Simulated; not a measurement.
A structure of Ru-slab on WS2 (a run towards one local minimum of the spacing) (WS2 trigonal-prismatic (1H); layers strained to one cell) off equilibrium:

```
CELL_PARAMETERS angstrom
      5.47217     0.00000     0.00000
     -2.73608     4.73904     0.00000
      0.00000     0.00000    30.44500
ATOMIC_POSITIONS crystal
  S  0.33333 0.00000 0.29562
  S  0.66667 0.66667 0.29562
  S  0.00000 0.33333 0.29562
  W  0.33333 0.33333 0.34718
  W  0.66667 0.00000 0.34718
  W  0.00000 0.66667 0.34718
  S  0.33333 0.00000 0.39875
  S  0.66667 0.66667 0.39875
  S  0.00000 0.33333 0.39875
  Ru 0.00000 0.00000 0.49401
  Ru 0.00000 0.50000 0.49401
  Ru 0.50000 0.00000 0.49401
  Ru 0.50000 0.50000 0.49401
  Ru 0.83333 0.16667 0.56413
  Ru 0.83333 0.66667 0.56413
  Ru 0.33333 0.16667 0.56413
  Ru 0.33333 0.66667 0.56413
  Ru 0.00000 0.00000 0.63426
  Ru 0.00000 0.50000 0.63426
  Ru 0.50000 0.00000 0.63426
  Ru 0.50000 0.50000 0.63426
  Ru 0.83333 0.16667 0.70438
  Ru 0.83333 0.66667 0.70438
  Ru 0.33333 0.16667 0.70438
  Ru 0.33333 0.66667 0.70438
```

All values below come from PBE+D3(BJ) (plane waves to 420 eV, PAW). No spin–orbit coupling; the runs are not spin-polarised. Its k-point mesh 9×9×1, Fermi–Dirac width 0.05 eV. A dipole correction is on.

Problem. What forces act on the atoms (eV/Å, in the order given)?

Solution. 
| atom | Fx | Fy | Fz |
|---|---|---|---|
| S1 | 0.006 | -0.002 | -0.164 |
| S2 | -0.005 | -0.005 | -0.164 |
| S3 | -0.002 | 0.006 | -0.164 |
| W4 | 0.018 | 0.017 | 0.009 |
| W5 | -0.024 | 0.007 | 0.009 |
| W6 | 0.006 | -0.024 | 0.009 |
| S7 | 0.138 | -0.005 | 0.638 |
| S8 | -0.073 | -0.117 | 0.638 |
| S9 | -0.065 | 0.122 | 0.638 |
| Ru10 | 0.000 | 0.000 | 0.764 |
| Ru11 | 0.082 | -0.205 | 0.419 |
| Ru12 | -0.218 | 0.031 | 0.419 |
| Ru13 | 0.136 | 0.174 | 0.419 |
| Ru14 | 0.007 | -0.071 | -0.576 |
| Ru15 | 0.058 | 0.041 | -0.576 |
| Ru16 | -0.065 | 0.029 | -0.576 |
| Ru17 | 0.000 | 0.000 | -0.507 |
| Ru18 | 0.000 | 0.000 | 0.528 |
| Ru19 | -0.013 | 0.014 | 0.482 |
| Ru20 | 0.019 | 0.004 | 0.482 |
| Ru21 | -0.006 | -0.018 | 0.482 |
| Ru22 | 0.011 | 0.003 | -0.810 |
| Ru23 | -0.008 | 0.008 | -0.810 |
| Ru24 | -0.003 | -0.011 | -0.810 |
| Ru25 | 0.000 | 0.000 | -0.776 |
